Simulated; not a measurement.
The starting structures come from a database of crystals and need not be the phases stable at ambient conditions.

Tunnelling through a barrier is set by its complex band structure: the current falls as exp(−2κd) with the smallest κ.

Data:

```
CELL_PARAMETERS angstrom
      4.00768     0.00000     0.00000
      0.00000     4.00768     0.00000
      0.00000     0.00000     3.88745
ATOMIC_POSITIONS crystal
  Ba 0.50000 0.50000 0.50000
  Ti 0.00000 0.00000 0.00000
  O  0.50000 0.00000 0.00000
  O  0.00000 0.50000 0.00000
  O  0.00000 0.00000 0.50000
```

Space group of this cell: P4/mmm. The cell is strained (lengths along the current scaled by 0.97, ions clamped); by r2SCAN its mean pressure is 4.1 GPa.

Transport runs along the normal of the first two printed cell vectors, the (001) (indices of the unstrained crystal) plane of the conventional cell.

The gap is the functional's own. No spin-orbit coupling. Mid-gap values are interpolated on the energy grid.

Problem. Predict the band gap and the smallest decay constant κ at mid-gap from the program with r2SCAN.

Solution. Gap 2.16 eV on a 8×8×8 mesh; κ = 0.252 1/Å, at the zone centre.
